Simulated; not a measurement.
Consider interstitial H in silicon strained by -1.5 % along x and y, z held, charge state +1. All values below come from PBE, PAW (plane waves to 420 eV).

Settings: 64 host sites, the strained lattice (strain from the relaxed PBE one, atoms relaxed), a 2×2×2 k-point mesh shifted by half a step, smearing 0.01 eV, spin-restricted, no image-charge correction. Static, classical nuclei. The charge state is imposed; whether it is stable for some Fermi level was not computed. Sites that were not tried may lie lower.

Barriers: single points on a 3×3×3 k-point mesh shifted by half a step at the bands' geometries.

The step: a concerted move, in which H travels most. Atoms about the jump, Cartesian Å from the middle of the jump, before and after:

| atom | x0 | y0 | z0 | x1 | y1 | z1 |
|---|---|---|---|---|---|---|
| H1 | 0.66 | 0.66 | 0.00 | -0.66 | -0.66 | 0.00 |
| Si2 | -0.25 | -0.23 | 0.95 | 0.23 | 0.25 | 0.95 |
| Si3 | -1.42 | -1.39 | -0.68 | -1.60 | -1.57 | -0.89 |
| Si4 | 1.57 | 1.60 | -0.89 | 1.39 | 1.42 | -0.68 |
| Si5 | -2.72 | 0.02 | -2.02 | -2.77 | 0.04 | -2.08 |
| Si6 | -0.01 | -2.69 | -2.02 | 0.01 | -2.74 | -2.08 |
| Si7 | -0.04 | 2.77 | -2.08 | -0.02 | 2.72 | -2.02 |
| Si8 | 2.74 | -0.01 | -2.08 | 2.69 | 0.01 | -2.02 |
| Si9 | -1.36 | 1.35 | -3.40 | -1.35 | 1.36 | -3.40 |
| Si10 | 1.32 | -1.33 | -3.40 | 1.33 | -1.32 | -3.40 |
| Si11 | 1.36 | -1.39 | 2.14 | 1.39 | -1.36 | 2.14 |
| Si12 | -1.42 | 1.39 | 2.14 | -1.39 | 1.42 | 2.14 |

### Question
Predict the transition state.

### Answer

```json
[
 {"atom": "H1", "x": "-0.01", "y": "0.02", "z": "-0.71"},
 {"atom": "Si2", "x": "-0.01", "y": "0.02", "z": "0.87"},
 {"atom": "Si3", "x": "-1.40", "y": "-1.37", "z": "-0.67"},
 {"atom": "Si4", "x": "1.38", "y": "1.41", "z": "-0.67"},
 {"atom": "Si5", "x": "-2.71", "y": "0.03", "z": "-2.02"},
 {"atom": "Si6", "x": "0.00", "y": "-2.68", "z": "-2.02"},
 {"atom": "Si7", "x": "-0.02", "y": "2.73", "z": "-2.02"},
 {"atom": "Si8", "x": "2.70", "y": "0.01", "z": "-2.02"},
 {"atom": "Si9", "x": "-1.35", "y": "1.37", "z": "-3.38"},
 {"atom": "Si10", "x": "1.34", "y": "-1.32", "z": "-3.38"},
 {"atom": "Si11", "x": "1.40", "y": "-1.39", "z": "2.10"},
 {"atom": "Si12", "x": "-1.42", "y": "1.43", "z": "2.10"}
]
```
It lies 0.33 eV above the start and 0.33 eV above the end. The saddle point's order was not checked, and it lies on a symmetry element of the cell, where a band can be held.
